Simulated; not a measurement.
# A computed series for hypothetical R-3m TlGaO2: response to strain and stress

Base system: TlGaO$_{2}$ (space group R-3m, No. 166; a = 3.0697 Å, c = 19.1510 Å (hexagonal axes); a hypothetical phase, not in the database extracts checked; layered, stacked along the Cartesian z axis). Axes: x lies along a and z along c of the hexagonal cell.

Strains are applied to the cell and any free atomic positions relax; under biaxial strain the out-of-plane vector relaxes too; under stress the whole cell relaxes.

Level of theory: PBEsol (PAW; 420 eV plane waves; spin-orbit coupling left out).

**Question.** Only one of these has a band gap. Which?
A) biaxial strain +3.35 %, plane normal [001], relaxed out of plane
B) uniaxial stress, 2 GPa compression along z
C) uniaxial stress, 1 GPa compression along z
D) biaxial strain −0.91 %, plane normal [001], relaxed out of plane
E) isotropic strain −2.51 %

**Answer.** A, biaxial strain +3.35 %, plane normal [001], relaxed out of plane. Computed: uniaxial stress, 2 GPa compression along z: zero; biaxial strain −0.91 %, plane normal [001], relaxed out of plane: zero; isotropic strain −2.51 %: zero; biaxial strain +3.35 %, plane normal [001], relaxed out of plane: 0.24 eV; uniaxial stress, 1 GPa compression along z: zero

The mesh was chosen for an insulator and is coarse for the gapless case. With Tl present, leaving out spin-orbit coupling can change the band edges. Stability under load was not tested beyond the relaxation. The final runs are not spin-polarised. No dispersion term is included in the PBEsol runs. The zero or small gap of TlGaO2 can change with the level of theory.
